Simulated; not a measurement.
A relaxation of cell and atoms of AgSnF6 (P-1, 8 atoms in the cell) with the program.

Level of theory: PBEsol, default PAW files made with PBE (plane waves).

The change in words: atoms on their sites; basis.ecutwfc: 420 eV → 250 eV; relax: default → cell and atoms. Reference geometry:
```xyz
8
Lattice="5.1428 0.0000 0.0000 2.5279 4.5495 0.0000 0.0826 2.6433 5.0049" Properties=species:S:1:pos:R:3 pbc="T T T"
Ag     0.0000     0.0000     0.0500
Sn     2.6127     1.3217     2.5024
F      4.3711     4.4604     3.6096
F      3.3821     2.7324     1.3953
F      5.9803     4.4864     1.3015
F      1.7730     2.7064     3.7034
F      0.9763     1.3433     1.3231
F      6.7770     5.8496     3.6818
```
Moments meant for the start (each program seeds them in its own way; μB, in the order of the atoms Ag Sn F F F F F F): 1.0 0.0 0.0 0.0 0.0 0.0 0.0 0.0.

Reference input (self-consistent single point, DFT, PBEsol, plane waves, default PAW files made with PBE): basis.ecutwfc = 420 eV; kpoints.mp_grid.grid = 2 2 2; hamiltonian.xc = pbesol; hamiltonian.pseudopotentials = {kind: paw} (the program's default PAW files); magnetization.spin_polarized = true; scf.occupations.method = fermi_dirac; scf.occupations.width = 0.02 eV. This run's input differs from it in these lines:

Input:
```diff
@@ -6,3 +6,3 @@
   atoms:
-    - { symbol: Ag, position_ang: [0.000003, 0.000001, 0.049999], spin: 1.0 }
+    - { symbol: Ag, position_ang: [0.000000, 0.000000, 0.000000], spin: 1.0 }
     - { symbol: Sn, position_ang: [2.612689, 1.321662, 2.502448] }
@@ -15,3 +15,3 @@
 basis:
-  ecutwfc: 420.0 eV
+  ecutwfc: 250.0 eV
 kpoints:
@@ -25,2 +25,4 @@
   occupations: { method: fermi_dirac, width: 0.02 eV }
+relax:
+  cell: {}
 output:
```

Output (repeated stretches shortened):

```
   [... SCF lines of the steps left out ...]
relax step   1: F+E_penalty+E_count = -18254.20558027 eV  Δ(F+E_penalty+E_count) = +0.000e0 eV  max|allowed force component| = 2.862e-1 eV/Å  Δτ_max = 0.0000 Å  P = -1.446 GPa  Ω = 117.101 Å³  (15 SCF iters, dr2 threshold 1.00e-7 eV, accepted)
relax step   2: F+E_penalty+E_count = -18253.03028205 eV  Δ(F+E_penalty+E_count) = +1.175e0 eV  max|allowed force component| = 2.314e-1 eV/Å  Δτ_max = 0.0845 Å  P = -6.186 GPa  Ω = 118.235 Å³  energy of the carried Pulay correction = -8.918e-1 eV  [...]
   [... lines left out ...]
relax step 119: F+E_penalty+E_count = -18254.29619088 eV  Δ(F+E_penalty+E_count) = -6.586e-3 eV  max|allowed force component| = 6.047e-4 eV/Å  Δτ_max = 0.0004 Å  P = +0.001 GPa  Ω = 121.272 Å³  energy of the carried Pulay correction = -4.423e-2 eV  [...]
relax step 120: F+E_penalty+E_count = -18254.36575014 eV  Δ(F+E_penalty+E_count) = -6.956e-2 eV  max|allowed force component| = 9.330e-3 eV/Å  Δτ_max = 0.0000 Å  P = +0.204 GPa  Ω = 121.272 Å³  stress off target by 4.72e-1 GPa  SCF on the basis [...]
basis re-selected at this cell: Δ(F+E_penalty+E_count) = -6.956e-2 eV, ΔP = +0.204 GPa vs the last step
   [... lines left out ...]
Absolute magnetization: 1.0705 μB (∫|ρ↑−ρ↓|, with the PAW one-centre terms)
Free energy (F): -18254.365750 eV
Fermi energy:    3.090581 eV
Error: variable-cell relaxation did not converge after 120 `relax_step` rows, as none of its last 35 fresh-basis SCF(s) at a relaxed cell met both thresholds with a finite energy. The last misses `relax.cell.stress_tol`: largest allowed force component 9.33e-3 eV/Å (`relax.f_tol` 1.00e-2 eV/Å), stress off the target on the free part of the cell 4.72e-1 GPa (`relax.cell.stress_tol` 5.00e-2 GPa), F+E_penalty+E_count -18254.36575014 eV. The closest is row 53, whose structure comes with this error. Larger ratio of force or stress to its threshold at each such SCF whose figures are numbers: 41.994, 35.924, 26.768, 19.500, 14.139, 11.962, 10.833, 7.250, 6.897, 7.726, 6.625, 6.395, [...]
  cell:  # Å, volume = 120.1034 Å³
   [... lines left out ...]
    - [2.576172303141639, 4.589543765914027, -0.0030034750376479076]
    - [0.08527819621930223, 2.6626551551258233, 5.02946668048204]
  atoms:
    - { symbol: Ag, position: [3.851859888774472e-34, 5.3776427755281026e-17, -3.469446951953614e-18] }
    - { symbol: Sn, position: [0.5000000000000001, 5.551115123125783e-17, 0.49999999999999994] }
    - { symbol: F, position: [0.5772393353039773, 0.5573831652531658, 0.7081987183136398] }
    - { symbol: F, position: [0.4227606646960229, 0.4426168347468342, 0.29180128168636016] }
    - { symbol: F, position: [0.7653908707388085, 0.8491242333028326, 0.26619066733160046] }
    - { symbol: F, position: [0.23460912926119196, 0.15087576669716662, 0.7338093326683998] }
    - { symbol: F, position: [0.13955445940987157, 0.12904757531876937, 0.2497766649176028] }
    - { symbol: F, position: [0.8604455405901283, 0.8709524246812304, 0.7502233350823972] }
```

The relaxation ended unconverged.  The full log also holds: “iter 7 did not close the SCF: its close was put off for a magnetic moment that had not settled (scf_convergence_deferred on its scf_iter line)”. The full log also holds: “iter 3 did not close the SCF: its close was put off for a magnetic moment that had not settled (scf_convergence_deferred on its scf_iter line)”.

The starting cell comes from a database of computed structures (which also holds hypothetical and non-ambient phases and stackings), without a prior relaxation at this level. Its lattice was rescaled by up to half a per cent. The cutoff lies below the one recommended for these files.

Cost on one core of a shared machine: roughly 4 min.
